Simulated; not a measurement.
Consider Al₂Au (space group Fm-3m, No. 225; a = 6.0611 Å; relaxed with 0.1 eV smearing). Axes: x, y, z lie along the cube axes.

Level of theory: Kohn–Sham DFT with the PBE functional, run with PAW and 420 eV plane waves, no spin-orbit coupling.

Strains are applied to the cell and any free atomic positions relax; under biaxial strain the out-of-plane vector relaxes too.

One change was made to it. Results:

The volume per atom rises by 0.385 Å³, from 18.56 Å³ to 18.94 Å³; the energy increases by 8.6 meV/atom.

Question: Name the change that was made.
A. biaxial strain +2.50 %, plane normal [001], relaxed out of plane
B. biaxial strain −0.50 %, plane normal [001], relaxed out of plane
C. biaxial strain +2.00 %, plane normal [001], relaxed out of plane

Answer: A, biaxial strain +2.50 %, plane normal [001], relaxed out of plane. For comparison, the energy relative to the base in the other runs: biaxial strain +2.00 %, plane normal [001], relaxed out of plane gives +5.5 meV/atom; biaxial strain −0.50 %, plane normal [001], relaxed out of plane gives +0.3 meV/atom.

Whether these cells are dynamically stable was not tested.
